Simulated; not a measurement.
Adsorption energy and surface dipole of OH on the 1x1 (110) surface of zinc-blende GaAs (cut with top plane As + Ga), one in a 2x1 cell, started at the site 'top As', worked from the runs' numbers; total energies count from the potentials' own zero.

Calculation: PBE (plane waves to 420 eV, PAW).

Set-up: 22 atoms, 8.6 Å thick at the start under the adsorbate (thin: gaps and levels are the slab's own); mesh 3x4x1; 0.01 eV smearing; dipole correction on; 8 atoms held, the rest relaxed; no symmetry held; spin-polarised, ending with about 0.7 μB a cell, a value that depends on the mesh; orders that need a larger cell were not tried, no spin-orbit, no U, no dispersion correction. The slab shows no gap on its mesh.

```tsv
quantity	value
slab with the adsorbate	-86977.352 eV
clean slab, same cell and mesh	-86395.240 eV
reference, H2O(g) − ½ H2(g)	-583.349 eV
area of the cell	46.69 Å²
change of the step from the bottom to the top vacuum level	-0.034 eV
```

### Question
What is the adsorption energy against this reference?

### Answer
E(slab + adsorbate) − E(slab) − E(reference) = 1.24 eV, so in this state the adsorbate is less stable than in the reference, at a coverage of 2.14 a nm².
